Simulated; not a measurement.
Defect migration in InF3 (R-3c): interstitial Li, charge state +1. Level of theory: PBE, PAW (plane waves to 420 eV).

Settings: 96 host sites, the relaxed PBE lattice, the Γ point alone, smearing 0.01 eV, spin-restricted, no image-charge correction. Energies are static. The charge state is imposed; whether it is stable for some Fermi level was not computed. Sites that were not tried may lie lower.

Barriers: single points on a 2×2×2 k-point mesh shifted by half a step along c at the bands' geometries.

The step: Li moves alone to another site; the atom moves 1.37 Å along (0.00, 0.00, -0.09) of the unit cell; the moving atom starts with neighbours 3 F at 2.10, 3 F at 2.22 Å and ends with 3 F at 2.10, 3 F at 2.22 Å.

### Question
Estimate the migration barrier of this step that PBE, PAW returns for this input.

### Answer
0.056 eV, the same both ways. At the saddle the moving atom has neighbours 3 F at 1.98 Å. The saddle point's order was not checked, and it lies on a symmetry element of the cell, where a band can be held.
